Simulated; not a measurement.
**GaN under a change: uniaxial strain ε_yy = +5.01 %**

The reference is GaN in the wurtzite structure (space group P6_3mc, No. 186; a = 3.1833 Å, c = 5.1839 Å). Axes: x lies along a and z along c of the hexagonal cell.

Modification: the cell is stretched by 5.01 % along y with no lateral relaxation, atoms relaxed at fixed cell.

The values are results of r2SCAN, PAW, 500 eV (no spin-orbit coupling), earlier PAW set, not measurements. k-mesh 12×12×7 (Γ-centred); smearing 0.05 eV (Fermi–Dirac).

```csv
quantity,base,changed,shift
volume per atom,11.37 Å³,11.94 Å³,+0.57 Å³
space group,P6_3mc (No. 186),Cmc2_1 (No. 36),–
shortest interatomic distance,1.946 Å,1.971 Å,+0.0255 Å
energy relative to the base (free energy F),0 meV/atom,+30 meV/atom,+30 meV/atom
"pressure (mean of the normal stresses, compression positive)",0.00 GPa,-8.65 GPa,-8.65 GPa
band gap,2.35 eV,1.91 eV,-0.44 eV
gap character,direct at Γ,direct at Γ,–
electron mass (principal values),"0.17, 0.19, 0.19 mₑ (at Γ)","0.15, 0.16, 0.17 mₑ (at Γ)",–
hole mass (principal values),–,"0.16, 2.2, 2.7 mₑ (at Γ)",–
"valence-band top at Γ (three highest levels, from the VBM)","0.00, 0.00, -0.04 eV","0.00, -0.05, -0.27 eV",–
"stress (xx, yy, zz, yz, xz, xy; compression positive)",–,"(-5.22, -16.59, -4.16, 0.00, 0.00, 0.00) GPa",–
```

Effective masses come from finite differences of ±0.01 Å⁻¹. Whether these cells are dynamically stable was not tested. k-point labels follow each cell's own Brillouin zone.
